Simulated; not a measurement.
System: ZrO2 (Pca2₁, No. 29). Method: dielectric-dependent PBEsol hybrid (plane waves, PAW).

Settings: plane-wave cutoff 460 eV, 4×4×4 k mesh, Fermi–Dirac smearing 0.01 eV, scalar-relativistic PAW data made under PBE.

Cell (relaxed with PBEsol):

ZrO2 is modelled in the orthorhombic space group Pca2₁ (No. 29), Pearson symbol oP12. Lattice parameters: a = 5.2567 Å, b = 5.0502 Å, c = 5.0705 Å, α = 90.00°, β = 90.00°, γ = 90.00°. Zr on 4a sees 7 O at 2.034–2.250 Å. O1 on 4a is surrounded by 4 Zr at 2.127–2.250 Å. O2 on 4a sees 1 Zr at 2.034 Å and 2 Zr at 2.146–2.153 Å (trigonal planar). (Neighbours: up to the widest gap in distance over summed covalent radii, below 1.35, at either atom; cation-cation and far metal-metal contacts left out.)

Predict the band gap, smallest direct gap on the k points sampled and Γ–Γ gap.


- band gap: 5.59 eV (on the SCF k mesh)
- smallest direct gap on the k points sampled: 5.70 eV
- Γ–Γ gap: 6.14 eV

Note: cell and atoms aren't relaxed at this level (largest force component 0.06 eV/Å, pressure -3.1 GPa).

Spin–orbit coupling is not included.

Computed values are for the static lattice.

It cost about 4 core-minutes (a rough figure) of CPU time.
